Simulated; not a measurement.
# A computed series for ZnSe: thickness series

The reference is ZnSe in the zinc blende structure (space group F-43m, No. 216; a = 5.7330 Å). Axes: x, y, z lie along the cube axes.

Free-standing slabs (2 atom(s) a layer) normal to [110] with 15 Å of vacuum; in-plane cell held at bulk.

The values are results of PBE, spin-orbit coupling left out, not measurements.

Candidates:
(a) 4 layers
(b) 2 layers
(c) 3 layers

For the base:

The band gap is 1.15 eV.

### Question
Order them by band gap, lowest first.

### Answer
(a) 4 layers (1.85 eV), (c) 3 layers (1.91 eV), (b) 2 layers (2.40 eV)

Whether these cells are dynamically stable was not tested.
